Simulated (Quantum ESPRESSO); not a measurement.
A working Quantum ESPRESSO input for MgSi7N10 (Pc, 36 atoms in the cell) (DFT, PBEsol, plane waves, GBRV 1.5 ultrasoft (PBESOL) pseudopotentials):

```fortran
&control
 calculation = 'scf',
 prefix = 'MgSi7N10',
 outdir = './work',
 pseudo_dir = './',
 tprnfor = .true.,
 tstress = .true.,
/
&system
 ibrav = -12,
 A = 6.6361200000,
 B = 6.7883370000,
 C = 9.5788508639,
 cosAC = -0.261338550477,
 nat = 36,
 ntyp = 3,
 ecutwfc = 40,
 ecutrho = 200,
 occupations = 'fixed',
 nbnd = 96,
/
&electrons
 conv_thr = 1.0d-9,
 mixing_beta = 0.5,
/
ATOMIC_SPECIES
Mg    24.3050  mg_pbesol_v1.4.uspp.F.UPF
Si    28.0850  si_pbesol_v1.uspp.F.UPF
N     14.0070  n_pbesol_v1.2.uspp.F.UPF
ATOMIC_POSITIONS crystal
Mg    0.9952300000    0.9312500000    0.6961800000
Mg    0.9952300000    0.0687500000    0.1961800000
Si    0.5410900000    0.9790100000    0.8232300000
Si    0.5410900000    0.0209900000    0.3232300000
Si    0.3489000000    0.0221900000    0.0183000000
Si    0.3489000000    0.9778100000    0.5183000000
Si    0.1101500000    0.3982000000    0.0723000000
Si    0.1101500000    0.6018000000    0.5723000000
Si    0.6616000000    0.3608700000    0.9920300000
Si    0.6616000000    0.6391300000    0.4920300000
Si    0.8431700000    0.6175400000    0.8086200000
Si    0.8431700000    0.3824600000    0.3086200000
Si    0.2981500000    0.6189200000    0.8821700000
Si    0.2981500000    0.3810800000    0.3821700000
Si    0.4836700000    0.3678200000    0.6859500000
Si    0.4836700000    0.6321800000    0.1859500000
N     0.7492200000    0.8475500000    0.8116300000
N     0.7492200000    0.1524500000    0.3116300000
N     0.5577400000    0.1327400000    0.9706100000
N     0.5577400000    0.8672600000    0.4706100000
N     0.3100100000    0.8708100000    0.8623400000
N     0.3100100000    0.1291900000    0.3623400000
N     0.1506200000    0.1585900000    0.0390900000
N     0.1506200000    0.8414100000    0.5390900000
N     0.2888700000    0.5065600000    0.7223300000
N     0.2888700000    0.4934400000    0.2223300000
N     0.4430600000    0.1205800000    0.6703000000
N     0.4430600000    0.8794200000    0.1703000000
N     0.8850400000    0.3788300000    0.1326500000
N     0.8850400000    0.6211700000    0.6326500000
N     0.0763400000    0.5704100000    0.9348300000
N     0.0763400000    0.4295900000    0.4348300000
N     0.6999700000    0.4142800000    0.8247600000
N     0.6999700000    0.5857200000    0.3247600000
N     0.4994900000    0.5412900000    0.0219800000
N     0.4994900000    0.4587100000    0.5219800000
K_POINTS automatic
3 3 2  0 0 0
```

The run converged in 14 iterations: free energy E − TS -10731.8918 eV; top of the valence band (on the code's own zero) 6.62 eV; gap on the k-point mesh 3.10 eV; pressure 6.43 GPa; largest force (vector length) 0.330 eV/Å. Each of these slips is then made, one at a time:

(1)
```diff
- pseudo_dir = './',
+ pseudo_dir = './pseudo/',
```

(2)
```diff
- conv_thr = 1.0d-9,
+ conv_thr = 1.0d-3,
```

### Question
What happens in each case?

### Answer

(1) A wrong folder for the potentials. The program stopped before any SCF iteration.
```
Error in routine readpp (1):
file ./pseudo/mg_pbesol_v1.4.uspp.F.UPF not found
```

(2) A convergence threshold that is too loose. The run converged in 6 iterations without an error; against the sound input the free energy is nearly the same (within 1 meV/atom), the pressure goes from 6.43 to 7.50 GPa, the largest force goes from 0.330 to 0.342 eV/Å and the gap on the mesh moves little (3.103 to 3.096 eV). The full log also holds: “SCF correction compared to forces is large: reduce conv_thr to get better values”.

The starting cell comes from a database of computed structures (which also holds hypothetical and non-ambient phases and stackings), without a prior relaxation at this level. Its lattice was rescaled by a random factor within 2.5 % of one. In the base run, with a pressure of about 6 GPa the cell is away from its equilibrium volume at this level.

Left out of this page: 4 runs of the series outside the window shown, repeating another row's setting, or not comparable.
